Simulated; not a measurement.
The slab is Si(100) surface of dimers buckled in the p(2x2) pattern, one row of 4 dimers, 5 layers, bottom layer H-capped and fixed; cell 7.7 x 15.3 Å; about 6 Å thick over the host's atoms, 24 atoms held; the lower dihydride is canted and the layers over it are shifted sideways by a few tenths of an Å, alike in all states. Method: PBE-D3(BJ) (plane waves to 420 eV, PAW). Sampling: 2x1x1 k points. The slab states were run without spin polarisation. No spin-orbit coupling. Slab thickness, cell and mesh are as stated and are not converged limits. Energies are static: no zero-point or thermal part. Each state was relaxed from one prepared geometry.

One H2Se a cell is brought to Si(100) with buckled dimers. Relaxed result near the molecule:

```
atom    x (Å)   y (Å)  z (Å)
------  -----  ------  -----
Si(28)  9.261   8.309  7.946
Si(30)  4.026   8.296  7.620
Si(31)  4.108  12.129  7.561
Se(a0)  4.985   8.306  9.730
H(a1)   4.441  12.150  9.022
H(a2)   6.373   8.262  9.183
```

**Question.** What is the energy of this relaxed state against the free H2Se and the slab before, and how much of it is dispersion?

**Answer.** -2.23 eV (negative: bound); the D3 term gives -0.22 eV of it. Bonds to the surface: Si(30)-Se(a0) 2.32 Å, Si(31)-H(a1) 1.50 Å. This is the energy of dissociative adsorption: one Se-H bond is broken, with SeH on Si(30) and H on Si(31) of the neighbouring dimer. It doesn't show whether the molecule dissociates without a barrier.
